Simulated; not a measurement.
The reference is BiOF (space group P4/nmm, No. 129; a = 3.737 Å, c = 6.163 Å).

The values are results of plane-wave PAW DFT at the PBEsol level (unnamed code 420 eV), no spin-orbit coupling, not measurements.

For the base:

| Quantity | Result |
|---|---|
| Electron mass | 0.89 mₑ along k, 0.41 mₑ across (at Z) |
| Band gap | 3.17 eV |
| Density | 9.42 g/cm³ |
| Shortest interatomic distance | 2.273 Å |

Perturbation: a hydrostatic pressure of 0.7 GPa.

**Question.** What happens to the electron mass?

**Answer.** The electron mass goes from 0.89 mₑ along k, 0.41 mₑ across (at Z) to 0.88 mₑ along k, 0.41 mₑ across (at Z).

**Question.** How does this affect the band gap?

**Answer.** The band gap increases by 0.02 eV, from 3.17 eV to 3.19 eV.

**Question.** Predict the new density.

**Answer.** The density goes up by 0.06 g/cm³ (9.42 g/cm³ → 9.48 g/cm³).

**Question.** What happens to the shortest interatomic distance?

**Answer.** The shortest interatomic distance falls by 0.003 Å (2.273 Å → 2.270 Å).

Spin-orbit coupling, missing from the scalar runs, can matter with Bi. Load acts through the strain it causes; cell and atoms are relaxed under it. Effective masses come from finite differences of ±0.01 Å⁻¹. Along k means along the line from Γ to the band edge. Whether these cells are dynamically stable was not tested.
